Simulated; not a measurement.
Bader charge (e) of the atoms of the slab's upper half, from the top down, for a constructed model of the (111) surface of fcc Au, a layer of Al in place of the third plane (bottom of the slab: a bare face, its two planes held).

All values below come from PBE (plane waves to 420 eV, PAW).

Model: 6-atom slab, 11.8 Å thick at the start, 15x15x1 mesh, Fermi-Dirac 0.1 eV, dipole correction, 2 atoms held, the rest relaxed; held to the start's symmetry, so lower structures may exist; no spin, no spin-orbit, no U. In PBE it is, or lies within 0.01 eV a 1x1 cell of, the lowest of the 2 structures of its composition computed so far; larger cells were not tried.

```csv
atom,depth (Å),Bader charge (e)
Au6,0.00,-0.07
Au5,2.47,-0.83
Al4,4.49,1.78
```
